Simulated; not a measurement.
Te vacancy (V_Te) in an ideal free-standing model of monolayer Te3 (start: the Te(2) site; 27-site cell, 3×3×1 Γ-centred sampling), charge 0. All values below come from PBE, PAW (plane waves to 420 eV).

* **total energy of the defect cell**: -181476.2363 eV
* **total energy of the perfect cell**: -188456.3894 eV
* **μ(Te) in trigonal Te, atoms added −1**: -6979.9583 eV
* **Δμ(Te), host crystal and elements as references**: 0.092 eV

Problem. Work out the formation energy.

Solution. E_f = E(defect) − E(perfect) − Σ n μ = 6980.153 − (6979.866) = 0.29 eV.
